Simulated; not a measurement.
Base system: SrHfO3 in the cubic perovskite structure (space group Pm-3m, No. 221; a = 4.106 Å).

Perturbation: cell and atoms relaxed at a pressure of 0.3 GPa.

Levels (PAW, earlier PAW set): PBEsol (420 eV, scalar-relativistic without spin-orbit coupling); HSE06 (420 eV, no spin-orbit coupling); PBEsol+SOC (600 eV, with spin-orbit coupling).

At the geometry relaxed with PBEsol, these levels gave the following band gaps, in shuffled order: (a) 5.39 eV, (b) 3.73 eV, (c) 3.64 eV.

**Question.** Match each gap to its level.

**Answer.** (a) HSE06; (b) PBEsol; (c) PBEsol+SOC.

Single points use the geometry relaxed with PBEsol. The hybrid gap comes from the SCF mesh plus the semilocal run's edge points and a few special points and is an upper bound. The spin-orbit shifts are approximate. With Hf present, leaving out spin-orbit coupling can change the band edges. Load acts through the strain it causes; cell and atoms are relaxed under it. No phonon test of stability was made. Many cubic perovskites are stable only at high temperature; tilts and polar distortions were not tested.
